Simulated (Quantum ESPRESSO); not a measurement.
Output of a Quantum ESPRESSO run (abridged):

```
     Message from routine setup:
     using ibrav=0 with symmetry is DISCOURAGED, use correct ibrav instead
     G-vector sticks info
     --------------------
     sticks:   dense  smooth     PW     G-vecs:    dense   smooth      PW
     Sum        2757    1375    483                59841    21089    4343

     bravais-lattice index     =            0
     lattice parameter (alat)  =      11.0325  a.u.
     unit-cell volume          =     618.5436 (a.u.)^3
     number of atoms/cell      =            5
     number of atomic types    =            3
     number of electrons       =        39.00
     number of Kohn-Sham states=           24
     kinetic-energy cutoff     =      40.0000  Ry
     charge density cutoff     =     320.0000  Ry
     scf convergence threshold =      1.0E-09
     mixing beta               =       0.7000
     number of iterations used =            8  plain     mixing
     Exchange-correlation= SLA  PZ   NOGX NOGC
                           (   1   1   0   0   0   0   0)

     crystal axes: (cart. coord. in units of alat)
               a(1) = (  -0.367058   0.367058   0.854715 )
               a(2) = (   0.367058  -0.367058   0.854715 )
               a(3) = (   0.367058   0.367058  -0.854715 )

     reciprocal axes: (cart. coord. in units 2 pi/alat)
               b(1) = (  0.000000  1.362183  0.584991 )
               b(2) = (  1.362183  0.000000  0.584991 )
               b(3) = (  1.362183  1.362183  0.000000 )

     ./la_lda_v1.uspp.F.UPF
     Pseudo is Ultrasoft + core correction, Zval = 11.0
     Using radial grid of  995 points,  8 beta functions with:
     Q(r) pseudized with  8 coefficients,  rinner =    1.700   1.700   1.700
                                                       1.700   1.700   1.700
                                                       1.700

     ./si_lda_v1.uspp.F.UPF
     Pseudo is Ultrasoft + core correction, Zval =  4.0
     Using radial grid of  899 points,  6 beta functions with:
     Q(r) pseudized with  8 coefficients,  rinner =    0.900   0.900   0.900
                                                       0.900   0.900

     ./os_lda_v1.2.uspp.F.UPF
     Pseudo is Ultrasoft + core correction, Zval = 16.0
     Using radial grid of  983 points,  8 beta functions with:
     Q(r) pseudized with  8 coefficients,  rinner =    1.150   1.150   1.150
                                                       1.150   1.150   1.150
                                                       1.150

     atomic species   valence    mass     pseudopotential
     La               11.00   138.90550     La( 1.00)
     Si                4.00    28.08500     Si( 1.00)
     Os               16.00   190.23000     Os( 1.00)

      8 Sym. Ops. (no inversion) found

   Cartesian axes

     site n.     atom                  positions (alat units)
         1        La     tau(   1) = (   0.0000000   0.0000000   1.7069678  )
         2        Si     tau(   2) = (   0.0000000   0.0000000   0.7166783  )
         3        Si     tau(   3) = (   0.3670578   0.0000000   0.4451696  )
         4        Si     tau(   4) = (   0.0000000   0.3670578   0.4451696  )
         5        Os     tau(   5) = (   0.0000000   0.0000000   1.1202745  )

     number of k points=    59  Gaussian smearing, width (Ry)=  0.0073
                       cart. coord. in units 2pi/alat
        k(    1) = (   0.0000000   0.0000000   0.0000000), wk =   0.0039062
        k(    2) = (   0.1702729   0.1702729   0.0000000), wk =   0.0156250
        k(    3) = (   0.3405459   0.3405459   0.0000000), wk =   0.0156250
   [... 56 lines left out ...]

     Dense  grid:    59841 G-vectors     FFT dimensions: (  64,  64,  64)

     Smooth grid:    21089 G-vectors     FFT dimensions: (  45,  45,  45)

     Initial potential from superposition of free atoms

     starting charge      38.4695, renormalised to      39.0000

     negative rho (up, down):  2.470E-01 0.000E+00

     Self-consistent Calculation

     iteration #  1     ecut=    40.00 Ry     beta= 0.70
     Davidson diagonalization with overlap
     ethr =  1.00E-02,  avg # of iterations =  2.0

     Threshold (ethr) on eigenvalues was too large:
     Diagonalizing with lowered threshold

     Davidson diagonalization with overlap
     ethr =  6.36E-04,  avg # of iterations =  1.9

     negative rho (up, down):  2.275E-01 0.000E+00

     total energy              =    -330.03193016 Ry
     estimated scf accuracy    <       0.23983127 Ry

     iteration #  2     ecut=    40.00 Ry     beta= 0.70
     Davidson diagonalization with overlap
     ethr =  6.15E-04,  avg # of iterations =  5.7

     negative rho (up, down):  2.253E-01 0.000E+00

     total energy              =    -329.88953750 Ry
     estimated scf accuracy    <       1.50563600 Ry

     iteration #  3     ecut=    40.00 Ry     beta= 0.70
     Davidson diagonalization with overlap
     ethr =  6.15E-04,  avg # of iterations =  4.6

     negative rho (up, down):  2.211E-01 0.000E+00

     total energy              =    -330.13264464 Ry
     estimated scf accuracy    <       0.03794727 Ry

   [... 7 blocks of this kind left out ...]

     iteration # 11     ecut=    40.00 Ry     beta= 0.70
     Davidson diagonalization with overlap
     ethr =  4.39E-12,  avg # of iterations =  8.2

     negative rho (up, down):  2.215E-01 0.000E+00

     total energy              =    -330.13707217 Ry
     estimated scf accuracy    <          3.6E-09 Ry

     iteration # 12     ecut=    40.00 Ry     beta= 0.70
     Davidson diagonalization with overlap
     ethr =  4.39E-12,  avg # of iterations =  2.9

     negative rho (up, down):  2.215E-01 0.000E+00

     End of self-consistent calculation

          k = 0.0000 0.0000 0.0000 (  2591 PWs)   bands (ev):

   -72.6311 -32.0373 -32.0373 -32.0316 -19.3625  -3.2260  -2.9928  -2.9928
     1.4761   6.3744   6.5992   8.2869   8.2869   9.0260   9.9658  10.7574
    10.8985  12.0877  12.0877  13.2259  13.2259  14.5112  15.3223  15.4371

          k = 0.1703 0.1703 0.0000 (  2623 PWs)   bands (ev):

   -72.6311 -32.0379 -32.0378 -32.0315 -19.3575  -3.2142  -3.0644  -3.0357
     1.7872   6.1351   6.3772   7.8516   8.5074   9.4818  10.5065  10.5904
    10.7608  11.9792  12.1442  12.4387  13.1114  14.6998  15.3215  15.4884

   [... 57 blocks of this kind left out ...]

     the Fermi energy is    12.8192 ev

!    total energy              =    -330.13707217 Ry
     estimated scf accuracy    <          9.4E-12 Ry
     smearing contrib. (-TS)   =      -0.00065778 Ry
     internal energy E=F+TS    =    -330.13641439 Ry

     The total energy is F=E-TS. E is the sum of the following terms:
     one-electron contribution =     -83.65636130 Ry
     hartree contribution      =      60.21606508 Ry
     xc contribution           =     -99.39134986 Ry
     ewald contribution        =    -207.30476831 Ry

     convergence has been achieved in  12 iterations

     negative rho (up, down):  2.215E-01 0.000E+00

     Forces acting on atoms (cartesian axes, Ry/au):

     atom    1 type  1   force =     0.00000000    0.00000000   -0.00225668
     atom    2 type  2   force =    -0.00000000   -0.00000000    0.00464707
     atom    3 type  2   force =     0.00000000    0.00000000   -0.00242532
     atom    4 type  2   force =     0.00000000    0.00000000   -0.00242532
     atom    5 type  3   force =     0.00000000    0.00000000    0.00246025

     Total force =     0.006671     Total SCF correction =     0.000004

     negative rho (up, down):  2.215E-01 0.000E+00
          total   stress  (Ry/bohr**3)                   (kbar)     P=      -49.92
  -0.00033964  -0.00000000   0.00000000          -49.96       -0.00        0.00
  -0.00000000  -0.00033964   0.00000000           -0.00      -49.96        0.00
   0.00000000   0.00000000  -0.00033874            0.00        0.00      -49.83

   JOB DONE.
```

### Question
What input produced this log?

### Answer
Other spellings and defaults could give the same log, and not every line can be read from it. The input that was run (DFT, LDA (PZ), plane waves, GBRV 1.5 ultrasoft (LDA) pseudopotentials):

```fortran
&CONTROL
    calculation = 'scf'
    prefix = 'run'
    outdir = './out'
    pseudo_dir = './'
    tprnfor = .true.
    tstress = .true.
/
&SYSTEM
    ibrav = 0
    celldm(1) = 11.0324878252
    nat = 5
    ntyp = 3
    ecutwfc = 40
    ecutrho = 320
    occupations = 'smearing'
    smearing = 'gauss'
    degauss = 0.0073499
/
&ELECTRONS
    conv_thr = 1.0d-9
/
ATOMIC_SPECIES
La   138.9055  la_lda_v1.uspp.F.UPF
Si    28.0850  si_lda_v1.uspp.F.UPF
Os   190.2300  os_lda_v1.2.uspp.F.UPF
CELL_PARAMETERS {alat}
  -0.3670577586     0.3670577586     0.8547146914
   0.3670577586    -0.3670577586     0.8547146914
   0.3670577586     0.3670577586    -0.8547146914
ATOMIC_POSITIONS {angstrom}
La    0.0000000000    0.0000000000    9.9655189584
Si    0.0000000000    0.0000000000    4.1840688825
Si    2.1429350000    0.0000000000    2.5989629538
Si    0.0000000000    2.1429350000    2.5989629538
Os    0.0000000000    0.0000000000    6.5403209115
K_POINTS {automatic}
8 8 8  0 0 0
```

The starting cell comes from a database of computed structures (which also holds hypothetical and non-ambient phases and stackings), without a prior relaxation at this level. Spin polarisation is off. With a pressure of about -5 GPa the cell is away from its equilibrium volume at this level.
